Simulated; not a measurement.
The reference is W in the bcc (W type) structure (space group Im-3m, No. 229).

```yaml
crystal:
  lattice:
    - [-1.59176, 1.59176, 1.59176]
    - [1.59176, -1.59176, 1.59176]
    - [1.59176, 1.59176, -1.59176]
  atoms:
    - { symbol: W, position: [0.00000, 0.00000, 0.00000] }
```

Cartesian axes are those of the cell as printed.

Level of theory: PBE, no SOC.

For the base:

```
Item                             Value
-----------------------------  -------
Shortest interatomic distance  2.757 Å
```

It is then changed as follows: a free-standing slab of 2 layers (2 atoms, 1 a layer) is cut normal to [110], with 15 Å of vacuum and the in-plane cell held at bulk.

Q: Predict the new excess energy per area of both faces.

A: The excess energy per area of both faces (slab less bulk energy over the cell's area: twice a surface energy) amounts to 6.23 J/m² (uncertain by up to 0.04 J/m²).

Q: Estimate the effect on the shortest interatomic distance.

A: The shortest interatomic distance falls by 0.145 Å to 2.612 Å.

The excess energy carries the mismatch between the slab's and the bulk's meshes. Stability against distortions was not tested. The final runs are not spin-polarised.
